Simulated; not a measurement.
Consider CsPbCl₃ in the cubic perovskite structure (space group Pm-3m, No. 221; a = 5.7356 Å).

Computed with PBE (PAW, no SOC).

For the base:

The gap between the host's bands comes out as 2.21 eV.

The change: electron doping at 3.0×10^21 cm⁻³ (0.566 per cell), with a uniform compensating background at fixed cell and a 300 K Fermi–Dirac width.

### Question
Estimate the effect on the Fermi level from band edge.

### Answer
The Fermi level relative to the doped band's edge (positive inside the band; to 0.05 eV) comes out as +0.60 eV.

### Question
How does this affect the gap between the host's bands?

### Answer
The gap between the host's bands shrinks by 0.02 eV to 2.19 eV.

Charged cell with a jellium background: band edges are those of the host's band count, energies are not comparable with the neutral cell, and many-body gap narrowing is missing. With Pb present, leaving out spin-orbit coupling can change the band edges. Whether these cells are dynamically stable was not tested. Many cubic perovskites are stable only at high temperature; tilts and polar distortions were not tested. This is not the structure that CsPbCl3 has at room temperature and ambient pressure.
